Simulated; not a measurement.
A self-consistent single point of CuI (F-43m, 2 atoms in the cell) with the unnamed code

Level of theory: PBEsol, default PAW files made with PBE (plane waves; the unnamed code).

Input:

Unnamed-code input:
```yaml
crystal:
  lattice:
    - [0.000000, 3.040125, 3.040125]
    - [3.040125, 0.000000, 3.040125]
    - [3.040125, 3.040125, 0.000000]
  atoms:
    - { symbol: Cu, position: [0.000000, 0.000000, 0.000000] }
    - { symbol: I, position: [0.250000, 0.250000, 0.250000] }
basis:
  ecutwfc: 420.0 eV
kpoints:
  mp_grid:
    grid: [7, 7, 7]
hamiltonian:
  xc: pbesol
  pseudopotentials:
    kind: paw
scf:
  occupations:
    method: fermi_dirac
    width: 0.05 eV
output:
  forces: true
  eigenvalues: true
  stress: true
```

Output, abridged:

```
WARN dft: RAYON_NUM_THREADS=1 ignored (pool sized by the plan → 1); use --threads N
Pseudopotentials: kind: paw
Pseudopotential: Cu, paw, valence charge 19
Pseudopotential: I, paw, valence charge 17
Crystal: 2 atoms, lattice volume = 56.196 Å³
Basis set: ecut = 420 eV, 1067 PW (Γ), exchange–correlation on 60×60×60 points (8 copies of the dense FFT grid, shifted against one another)
Bands: 22, of which v1, the nominal top of the filled ones, is band 18 counted from 1 (17 counted from 0)
Symmetry: 24 space group operations
Space group: F-43m (ITA 216), of the structure as read, at distance tolerance 3.8e-5 Å
k-points: 20 of 343 (time reversal used)
PAW frozen core: Cu, regenerated for the run's functional, and the local potential with it
PAW frozen core: I, regenerated for the run's functional, and the local potential with it
Initial density: superposition of atomic densities (neutral atoms: chi_scale 0, normalization atom), corrected by the library's trained network
Initial wavefunctions: pseudopotential atomic-orbital guess
Eigensolver: davidson
Functional: x = pbesol(κ = 0.804, μ = 0.12345679012345678), c = pbesol(β = 0.046)
SCF iter   1: F=—  HF=-14021.257000 eV  |F-HF|=—  |Δ(HF+E_count)|=         —  Δρ=7.73e-3  dr2=1.97e-2  ethr=1.77e-3  ⟨swp⟩=6.1  Hψ=2146  notcnv=0
all-band conjugate gradients solve this SCF's bands
preconditioner: auto → none
SCF iter   2: F=—  HF=-14021.260466 eV  |F-HF|=—  |Δ(HF+E_count)|=   3.47e-3  Δρ=9.79e-3  dr2=3.51e-2  ethr=5.47e-5  ⟨swp⟩=2.4  Hψ=1051  notcnv=0
SCF iter   3: F=—  HF=-14021.251810 eV  |F-HF|=—  |Δ(HF+E_count)|=   8.66e-3  Δρ=1.77e-3  dr2=9.81e-4  ethr=5.47e-5  ⟨swp⟩=2.0  Hψ=842  notcnv=0
SCF iter   4: F=—  HF=-14021.251738 eV  |F-HF|=—  |Δ(HF+E_count)|=   7.22e-5  Δρ=3.91e-4  dr2=4.45e-5  ethr=2.72e-6  ⟨swp⟩=2.0  Hψ=668  notcnv=0
SCF iter   5: F=—  HF=-14021.251759 eV  |F-HF|=—  |Δ(HF+E_count)|=   2.10e-5  Δρ=3.15e-5  dr2=3.29e-7  ethr=1.24e-7  ⟨swp⟩=2.0  Hψ=595  notcnv=0
SCF iter   6: F=-14021.251759 eV  HF=-14021.251759 eV  |F-HF|=2.08e-8  |Δ(HF+E_count)|=   1.35e-7  Δρ=7.55e-6  dr2=3.50e-8  ethr=2.78e-10  ⟨swp⟩=7.1  Hψ=2177  notcnv=0
SCF 1 converged in 6 iterations: F = -14021.251759 eV  dr2 = 3.50e-8
SCF converged after 6 iterations
Free energy (F): -14021.251759 eV
Harris-Foulkes:  -14021.251759 eV  (|F-HF|=2.08e-8)
Internal energy: -14021.251758 eV  (E = F + TS)
E sigma→0 (E₀):  -14021.251758 eV
Entropy (-TS):   -0.000001 eV (-0.000 meV/atom)
Fermi energy:    8.408278 eV
--- Per-component energies (eV) ---
  E_band       = -874.557706
  E_kinetic    = 489.532830
  E_local      = -7643.512491  (includes V_loc(G=0)·N_el)
  E_nonlocal   = 317.637377
  E_hartree    = 3546.548912
  E_xc         = -213.368682
  E_vxc        = -240.159710  (∫ρ·V_xc dr)
  E_paw        = -6376.362358  (= ΣΔE_a)
  E_vpaw       = -891.144815  (= ΣTr[D̂ρ^β])
  E_aug_tail   = 0.000264  (compensation charges beyond the density's cutoff)
  E_ewald      = -4142.345955
  E_core_change = 0.618344  (= ΣΔE_core)
  E_smearing   = -0.000001  (= −TS)
  E_closure    = -0.000000  (closes the sum)
  Σ components = -14021.251759   (vs F -14021.251759, Δ=0.00e0)
--- Forces (eV/Å), atoms counted from 1 ---
  atom   1  Cu     0.00000000     0.00000000     0.00000000
  atom   2  I     -0.00000000     0.00000000     0.00000000
  max |Σ_I F_I| component: 1.04e-17 eV/Å
--- Stress (GPa, compression-positive) ---
       -2.883605       0.000000      -0.000000
        0.000000      -2.883605       0.000000
       -0.000000       0.000000      -2.883605
  P = ⅓ Tr σ = -2.8836 GPa (-28.836 kbar)
  The stress holds the Pulay correction. Without it, at fixed plane waves, as pw.x and ABINIT print it: P = -2.9292 GPa
--- Band table (eV; the first three rows and the last of 20) ---
  k-point 0: bands = ["-103.2725", "-60.8380", "-60.8380", "-60.8380", "-37.7833", "-37.7833", "-37.7833", "-37.7785", "-37.7785", "-6.1241", "4.2633", "4.2633", "4.2633", "6.0449", "6.0449", "7.8807", "7.8807", "7.8807", "8.8663", "12.7264", [...]
  k-point 1: bands = ["-103.2726", "-60.8380", "-60.8380", "-60.8380", "-37.7833", "-37.7833", "-37.7833", "-37.7785", "-37.7785", "-6.0320", "3.8753", "4.2701", "4.2701", "6.0374", "6.0374", "7.1440", "7.7346", "7.7346", "9.6941", "12.6227", [...]
  k-point 2: bands = ["-103.2726", "-60.8380", "-60.8380", "-60.8380", "-37.7833", "-37.7832", "-37.7832", "-37.7785", "-37.7785", "-5.8093", "3.0375", "4.2807", "4.2807", "6.0390", "6.0390", "6.4793", "7.4381", "7.4381", "10.0489", "13.3172", [...]
  k-point 19: bands = ["-103.2726", "-60.8380", "-60.8380", "-60.8380", "-37.7833", "-37.7831", "-37.7828", "-37.7785", "-37.7783", "-5.4092", "2.7606", "3.3792", "4.1258", "5.9378", "6.0408", "6.1762", "6.3117", "6.6695", "11.6852", "12.6741", [...]
```

The run converged in 6 iterations.

The starting cell has typed, rounded lattice constants, without a prior relaxation at this level. Its lattice was rescaled by up to half a per cent. Spin-orbit coupling is off. The unnamed code's pressure includes its estimate of the finite-basis (Pulay) stress.
